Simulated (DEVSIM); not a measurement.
Structure: TiN/ZrO2/SiO2/n-Si capacitor, at 250 K.

Layer 1 from the left is ZrO2, thickness (nm) 25.0. Layer 2 from the left is SiO2, thickness (nm) 1.30. Layer 3 from the left is Si, thickness (nm) 570, Nd (cm⁻³) 1e18.

Metal gate on the left, work function 4.7 eV. Fixed charge at the semiconductor interface -1.4e11 cm⁻² (in units of +e); no interface traps.

The device is made up for the run: typed textbook-type constants, with dimensions and the other settings drawn at random. Values at 300 K; Nc and Nv go as T^1.5, mobilities as T to minus their exponent, the gap by Varshni's rule with the affinity fixed.

ZrO2: gap (eV) 5.7, affinity (eV) 2.6, permittivity 25. SiO2: gap (eV) 9, affinity (eV) 0.9, permittivity 3.9. Si: gap (eV) 1.124, affinity (eV) 4.05, permittivity 11.7, Nc (cm⁻³) 2.86e19, Nv (cm⁻³) 3.1e19, Varshni α (eV/K) 0.000473, Varshni β (K) 636.

Model (solved in DEVSIM): 1D Poisson equation in equilibrium, Boltzmann statistics, complete ionisation; no quantum confinement or tunnelling. Metal contacts follow the ideal Schottky-Mott rule: no Fermi-level pinning, no interface dipoles.

Question: What does the simulation give for the minimum of the low-frequency capacitance, the flat-band voltage?

Answer: minimum of the low-frequency capacitance 0.216 μF/cm²; flat-band voltage 0.62 V.
